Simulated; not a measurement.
Substrate model: beta-cristobalite SiO2(100) with geminal silanols, 2x2 cell, lowest Si atoms H-capped and held; cell 10.3 x 10.3 Å; in-plane lattice constant set by hand; about 5 Å thick over the host's atoms, 20 atoms held. Calculation: PBE-D3(BJ) (plane waves to 420 eV, PAW). k mesh 1 x 1 x 1. The slab states were run without spin polarisation. Results hold for this slab, coverage and mesh. All energies are electronic energies at 0 K, without vibrations. Each state was relaxed from one prepared geometry.

One H2O a cell is brought to the surface left by an earlier step (the surface fragment of BCl3 exchanges a second ligand with a neighbouring O-H group), after HCl has left. Relaxed result near the molecule:

| atom | x (Å) | y (Å) | z (Å) |
|---|---|---|---|
| Si(1) | 0.280 | 5.491 | 5.751 |
| Si(3) | 5.277 | 5.534 | 5.742 |
| H(37) | 1.534 | 9.362 | 6.958 |
| O(40) | 1.763 | 5.109 | 6.340 |
| O(50) | 4.032 | 5.860 | 6.725 |
| B(a0) | 2.715 | 5.765 | 7.105 |
| Cl(a3) | 2.128 | 7.270 | 8.065 |
| O(c0) | 2.830 | 4.566 | 8.553 |
| H(c1) | 2.095 | 4.824 | 9.141 |
| H(c2) | 2.573 | 3.703 | 8.171 |

### Question
What is the adsorption energy against the free H2O and the slab before, and how much of it is dispersion?

### Answer
-0.27 eV (negative: bound); the D3 term gives -0.11 eV of it. Its closest contacts to the rest of the cell: O(c0)...B(a0) 1.88 Å, H(c2)...B(a0) 2.33 Å, H(c1)...B(a0) 2.33 Å.

The cristobalite slab is an idealised model of a hydroxylated silica surface, not a relaxed bulk phase.
